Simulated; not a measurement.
# Pressure series in PbF2

Base system: PbF2 in the fluorite structure (space group Fm-3m, No. 225; a = 6.001 Å).

Cell and atoms are relaxed at each pressure.

Computed with DFT with PBE, PAW potentials and a 420 eV plane-wave cutoff, no spin-orbit coupling.

```tsv
variant	gap character	shortest interatomic distance	electron mass	band gap
base	indirect, W → X	2.598 Å	2.5 mₑ along k, 0.51 mₑ across (at X)	4.42 eV
pressure −2 GPa	indirect, L → X	2.627 Å	2.2 mₑ along k, 0.51 mₑ across (at X)	4.41 eV
pressure −1 GPa	indirect, W → X	2.612 Å	(withheld)	4.42 eV
pressure 1.8 GPa	indirect, W → X	2.577 Å	2.7 mₑ along k, 0.50 mₑ across (at X)	4.42 eV
pressure 4.2 GPa	indirect, W → X	2.551 Å	–	4.41 eV
pressure 9 GPa	indirect, W → X	2.509 Å	–	4.39 eV
pressure 30 GPa	indirect, W → Γ–X (80 % along)	2.391 Å	1.5 mₑ along k, 0.52 mₑ across (off the special points)	4.25 eV
pressure 45 GPa	indirect, W → Γ–X (80 % along)	2.337 Å	1.4 mₑ along k, 0.51 mₑ across (off the special points)	4.11 eV
pressure 60 GPa	indirect, W → Γ–X (73 % along)	2.295 Å	0.83 mₑ along k, 0.55 mₑ across (off the special points)	(withheld)
```

### Question
Some entries are withheld; estimate them.

### Answer

- pressure −1 GPa, electron mass: 2.3 mₑ along k, 0.51 mₑ across (at X)
- pressure 60 GPa, band gap: 3.95 eV

With Pb present, leaving out spin-orbit coupling can change the band edges. Load acts through the strain it causes; cell and atoms are relaxed under it. Masses are band curvatures over ±0.01 Å⁻¹ around the edge. Off the special points, the edge is the lowest of the sampled k-points, not a refined minimum, so its position and the mass along k are rough, and jumps in them between pressures can come from the sampling. Along k means along the line from Γ to the band edge. Whether these cells are dynamically stable was not tested. All rows keep the fluorite structure. Real PbF2 turns to the cotunnite structure under modest pressure, so the strongly compressed cells are hypothetical; competing phases were not computed.
